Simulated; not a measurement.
**Effect of biaxial strain −0.90 %, plane normal [001], relaxed out of plane on ZnSiP2**

Take ZnSiP$_{2}$ in the chalcopyrite structure (space group I-42d, No. 122; a = 5.353 Å, c = 10.446 Å) as the base. Axes: x, y, z lie along a, b, c of the conventional cell.

Modification: biaxial strain −0.90 %, plane normal [001], relaxed out of plane (Cartesian); in-plane vectors clamped, the third vector and the atoms free.

Method: PBEsol (plane waves to 420 eV, PAW, no spin-orbit coupling), earlier PAW set. Settings: 9×9×9 k-points, 0.05 eV Fermi–Dirac smearing.

* **Volume per atom**: 18.53 Å³ (base 18.71 Å³)
* **Space group**: I-42d (No. 122) (base I-42d (No. 122))
* **Shortest interatomic distance**: 4.252 bohr (base 4.261 bohr)
* **Energy relative to the base (free energy F)**: +1.4 meV/atom
* **Pressure (mean of the normal stresses, compression positive)**: 8.9 kbar (base 0.0 kbar)
* **Band gap**: 1.24 eV (base 1.16 eV)
* **Gap character**: indirect, Γ → M–S (33 % along) (base direct at Γ)
* **Smallest direct gap**: 1.27 eV (base 1.16 eV)
* **Hole mass**: 0.17 mₑ out of plane, 0.38 mₑ in plane (at Γ) (base 0.16 mₑ along c, 0.37 mₑ across (at Γ))
* **Valence-band top at Γ (three highest levels, from the VBM)**: 0.00, -0.04, -0.04 eV (base 0.00, -0.12, -0.12 eV)
* **Out-of-plane strain**: +0.87 %
* **Ratio −ε⊥/ε∥**: 0.96
* **Mean in-plane stress (compression positive)**: +1.3 GPa

Effective masses come from finite differences of ±0.01 Å⁻¹. Whether these cells are dynamically stable was not tested.

The program is a code for electronic structure.
